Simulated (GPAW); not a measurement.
A short convergence ladder for P (Cmce, 4 atoms in the cell)

```
P
1.0
    1.64672    -5.21380     0.00000
    1.64672     5.21380     0.00000
    0.00000     0.00000     4.35810
P
4
Direct
  0.10170   0.89830   0.91940
  0.39830   0.60170   0.41940
  0.60170   0.39830   0.58060
  0.89830   0.10170   0.08060
```

Base method: PBE, GPAW PAW datasets PBE (gpaw-data 1.0.1) (plane waves; GPAW).

Base settings: mode = pw; ecut = 550 eV; xc = PBE; kpts = 4 4 3; mesh shift (steps) = 0 0 0; occupations.name = fermi-dirac; occupations.width = 0.05 eV; nbands = -8; convergence.density = 1e-05 e/electron; convergence.energy = 1e-05 eV/electron.

Core times come from one kind of shared machine, to one figure. They are too noisy to show what a tighter threshold costs: the runs at 0.02 and 0.01 eV/Å take the same 9 steps, yet their times differ. The number of relaxation steps is the better guide.

**The force threshold of a relaxation**

On P (Cm, 4 atoms in the cell): one atom moved by 0.15 angstrom, then all atoms relaxed in the fixed cell.

In this ladder: optimizer = BFGS.

The mesh stays at the base's, so the ladder's end is converged at best in this setting alone.

Only quantities that move along the ladder and can be compared are tabulated.

| fmax | free energy less the last step's (meV/atom) | largest force left (eV/Å) | relaxation steps | core time / last (rough) |
|---|---|---|---|---|
| 0.2 eV/Å | 1.52 | 0.1482 | 3 | 0.6 |
| 0.1 eV/Å | 0.07 | 0.0685 | 6 | 0.9 |
| 0.05 eV/Å | 0.02 | 0.0353 | 7 | 1 |
| 0.03 eV/Å | 0.01 | 0.0241 | 8 | 0.8 |
| 0.02 eV/Å | 0.00 | 0.0096 | 9 | 1 |
| 0.01 eV/Å | 0.00 | 0.0096 | 9 | 0.8 |
| 0.005 eV/Å | 0.00 | 0.0039 | 10 | 1 |
| 0.002 eV/Å | 0.00 | 0.0013 | 13 | 1 |
| 0.001 eV/Å | 0.00 | 0.0009 | 17 | 1 |

Coarsest fmax that holds the free energy within 0.05 meV/atom of the last step, with all finer ones: 0.05 eV/Å; the step before is off by 0.07 meV/atom.

Coarsest fmax that holds the largest force left within 0.005 eV/Å of the last step, with all finer ones: 0.005 eV/Å; the step before is off by 0.0087 eV/Å.

On the base run: the starting cell has typed, rounded lattice constants, without a prior relaxation at this level. Its lattice was rescaled by up to half a per cent. In the base run, with a pressure of about 4 GPa the cell is away from its equilibrium volume at this level.
